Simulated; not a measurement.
# PBE against PBEsol: FeGe, Ge → Si

Base system: FeGe (space group P2_13, No. 198; a = 4.664 Å; ferromagnetic).

(Cell as relaxed with PBE.)

Levels (PAW): PBE (420 eV, no spin-orbit coupling); PBEsol (420 eV, spin-orbit coupling left out).

Each level relaxes its own structure.

```
base                      PBE    PBEsol
-------------------  --------  --------
volume per atom      12.68 Å³  12.14 Å³
lattice parameter a   4.664 Å   4.597 Å
band gap                 zero      zero
largest site moment   1.16 μB   1.09 μB
```

Modification: full substitution Ge → Si, then cell and atoms are relaxed.

```
quantity                                PBE        PBEsol
-----------------------------  ------------  ------------
shortest interatomic distance       2.275 Å       2.257 Å
magnetic state                 non-magnetic  non-magnetic
```

PBE's shortest interatomic distance lies 0.018 Å above PBEsol's (0.8 %); the two agree on the magnetic state. Neither level is exact; PBEsol is the comparison here, not a measurement.

The magnetic state is the one reached from the starting moments; the real material's order can differ, and small cells can't hold many antiferromagnetic ones. Whether these cells are dynamically stable was not tested. Starting moments died away, wholly or in part, for Ge → Si; another magnetic solution may exist. Spin-polarised in the final run: PBE base and PBEsol base; the other runs are not. The zero or small gap of FeSi can change with the level of theory.
